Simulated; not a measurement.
# Response to strain in Ge

Base system: Ge in the diamond structure (space group Fd-3m, No. 227; a = 5.6762 Å).

Strains are applied to the cell and any free atomic positions relax.

Computed with PBEsol, no spin-orbit coupling.

### Question
Only one of these has a band gap at this level of theory. Which?
A. isotropic strain +0.50 %
B. isotropic strain +3.00 %
C. isotropic strain −2.50 %
D. isotropic strain +1.50 %
E. isotropic strain +2.00 %

### Answer
C, isotropic strain −2.50 %. Computed: isotropic strain +1.50 %: zero; isotropic strain +0.50 %: zero; isotropic strain −2.50 %: 0.33 eV; isotropic strain +2.00 %: zero; isotropic strain +3.00 %: zero

Stability against distortions was not tested. PBEsol underestimates the gap of Ge and closes it even without strain, whereas real unstrained Ge is a semiconductor. The zeros here are therefore results of this level of theory.
